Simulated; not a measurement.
The parent structure is Mg in the diamond structure (space group Fd-3m, No. 227; a = 6.871 Å; a hypothetical phase, not in the database extracts checked). Axes: x, y, z lie along the cube axes.

(Cell as relaxed with PBE.)

Levels (PAW): PBE (420 eV, scalar-relativistic without spin-orbit coupling); PBEsol (420 eV, no spin-orbit coupling).

Each level relaxes its own structure.

| base | PBE | PBEsol |
|---|---|---|
| volume per atom | 40.55 Å³ | 39.01 Å³ |
| lattice parameter a | 687.1 pm | 678.3 pm |
| band gap | zero | zero |

Modification: a free-standing slab of 6 layers (12 atoms, 2 a layer) is cut normal to [110], with 15 Å of vacuum and the in-plane cell held at bulk. On relaxation the slab collapses at both levels: it becomes much thinner, and atoms inside it gain more near neighbours than the four of the diamond structure, so the distances below are not those of a diamond-like slab.

```tsv
quantity	PBE	PBEsol
band gap	zero	?
shortest interatomic distance	279.0 pm	?
```

**Question.** Given the PBE results, estimate those of PBEsol.

**Answer.** 
- band gap, PBEsol: zero
- shortest interatomic distance, PBEsol: 276.2 pm

PBE's shortest interatomic distance lies 2.8 pm above PBEsol's (1.0 %); the two agree on the band gap. Neither level is exact; PBEsol is the comparison here, not a measurement.

No phonon test of stability was made.
